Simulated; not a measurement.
Consider BeTe in the rock salt structure (space group Fm-3m, No. 225; a = 5.371 Å; a hypothetical phase, not in the database extracts checked; relaxed with 0.1 eV smearing). Axes: x, y, z lie along the cube axes.

Computed with r2SCAN, without spin-orbit coupling, earlier PAW set.

Strains are applied to the cell and any free atomic positions relax; under biaxial strain the out-of-plane vector relaxes too.

One change was made to it. Results:

The energy rises by 1.0 meV/atom; the shortest interatomic distance falls by 0.0325 Å, from 2.686 Å to 2.653 Å; the pressure (mean of the normal stresses, compression positive) goes from zero to 0.9 GPa.

Task: What was done to the base?
A) uniaxial strain ε_xx = −1.21 %
B) isotropic strain −0.86 %
C) biaxial strain +0.96 %, plane normal [001], relaxed out of plane

Result: A, uniaxial strain ε_xx = −1.21 %. For comparison, the pressure in the other runs: biaxial strain +0.96 %, plane normal [001], relaxed out of plane gives -0.7 GPa; isotropic strain −0.86 % gives 1.8 GPa.

Stability against distortions was not tested. All final runs are without spin polarisation.
